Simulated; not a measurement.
Consider the following.

```
CELL_PARAMETERS angstrom
     -0.05590     2.63933     2.63933
      2.63933    -0.05590     2.63933
      2.63933     2.63933    -0.05590
ATOMIC_POSITIONS crystal
  Zn 0.99791 0.99791 0.99791
  S  0.25209 0.25209 0.25209
```

Method: r2SCAN with spin-orbit coupling, rigid bands (plane waves, PAW). Condition of this run: uniaxial stress along [111] of 3 GPa (compression positive) (the target of the relaxation). Cell: cell and atoms relaxed with PBEsol, then loaded as said.

What conductivity effective mass do dilute electrons have at 300 K?

0.21 mₑ.

What conductivity effective mass do dilute holes have at 300 K?

0.58 mₑ, from the conductivity averaged over directions. Under this stress the holes are strongly anisotropic: much lighter along [111] than across it.

And the band gap?

2.71 eV at this level; semilocal functionals usually fall short of the measured gap.

Rigid bands, one relaxation time for all states, no polarons. Geometry: cell and atoms relaxed with PBEsol.
